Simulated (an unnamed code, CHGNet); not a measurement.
TaN (P-62m, No. 189): properties by level of theory

```
level (code)            lattice constant a (Å)  c axis length (Å)
----------------------  ----------------------  -----------------
CHGNet-r²SCAN (CHGNet)                       …              2.913
LDA (unnamed code)                             5.150                  …
PBE (unnamed code)                             5.228              2.921
PBEsol (unnamed code)                              …              2.895
r²SCAN (unnamed code)                          5.202                  …
r²SCAN-D4 (unnamed code)                           …              2.903
```

Task: Complete the blanks.

Result: 
- CHGNet-r²SCAN (CHGNet), lattice constant a (Å): 5.208
- LDA (unnamed code), c axis length (Å): 2.875
- PBEsol (unnamed code), lattice constant a (Å): 5.181
- r²SCAN (unnamed code), c axis length (Å): 2.908
- r²SCAN-D4 (unnamed code), lattice constant a (Å): 5.194

The unnamed code's density-functional and Hartree–Fock values are scalar-relativistic unless marked +SOC, with PAW data made under PBE.
